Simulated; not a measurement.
Levels about the gap of amorphous Hf₁₈O₃₆Cu₂ (56 atoms in a cell of 710 Å³, 9.16 g/cm³; zone centre alone, so wide bands show as single levels with stretches between that a denser mesh fills), at the geometry that PBE relaxed, where it gives 0.0 GPa on a denser mesh. Exact exchange is cut at the faces of this small cell, which leaves a finite-size error. The participation number counts the atoms over which a state spreads; weights are charges in smoothed Voronoi cells. The levels come from a single point, so bond lengths are those of that geometry. Method of the levels: HSE06, scalar-relativistic without spin-orbit coupling. Sampling: the zone centre alone; Fermi-Dirac width 0.02 eV; no spin polarisation.

A CHGNet melt-quench gave the starting glass, which DFT then relaxed. O atoms were pushed apart under 1.9 Å during the dynamics, to hinder bonds among them. The hot cell started wider than the set density and was brought back towards it in steps. It is the lowest in DFT energy of 2 quenches. It is a model cell: composition and starting density were chosen by hand, and all elements were melted together. No dispersion term was used. Its density started from a set value of 9.02 and ended at 9.16 g/cm³. The quench (nominally 300 K/ps over its main leg) was far faster than any real one, so the model tends to hold more defects than a real film. A cell of this size samples the disorder only roughly. The volume was free in the relaxation, at fixed shape. Stress components on the final sampling reach 3.1 GPa. On a 2×2×2 Γ-centred mesh force components of up to 0.15 eV/Å stay, since the relaxation ran on the zone centre alone.

```tsv
E - E(highest filled), eV	filling	participation number	largest on	weight Cu	weight O	weight Hf
-1.98	filled	14.1	Cu, 6 neighbours	0.20	0.76	0.04
-1.94	filled	7.9	O, 3 neighbours	0.25	0.71	0.04
-1.78	filled	4.7	Cu, 5 neighbours	0.54	0.42	0.03
-1.64	filled	2.9	Cu, 6 neighbours	0.73	0.25	0.02
-1.40	filled	3.1	Cu, 5 neighbours	0.77	0.21	0.02
-1.08	filled	3.1	Cu, 6 neighbours	0.68	0.29	0.03
0.00	filled	8.2	Cu, 5 neighbours	0.45	0.39	0.16
3.08	empty	11.1	Cu, 5 neighbours	0.29	0.30	0.41
3.74	empty	32.6	Hf, 6 neighbours	0.04	0.40	0.56
3.89	empty	25.2	Hf, 6 neighbours	0.03	0.38	0.59
3.91	empty	25.4	Hf, 6 neighbours	0.06	0.40	0.54
4.05	empty	24.1	Hf, 6 neighbours	0.06	0.38	0.57
4.12	empty	29.1	Hf, 6 neighbours	0.02	0.40	0.58
4.18	empty	23.9	Hf, 6 neighbours	0.03	0.37	0.60
```

Most localised among these is the filled level at -1.64 eV, on a Cu atom, which has 6 neighbours (O 1.92 Å, Cu 2.36 Å, O 2.38 Å, Hf 2.74 Å, Hf 2.84 Å, Hf 3.01 Å).
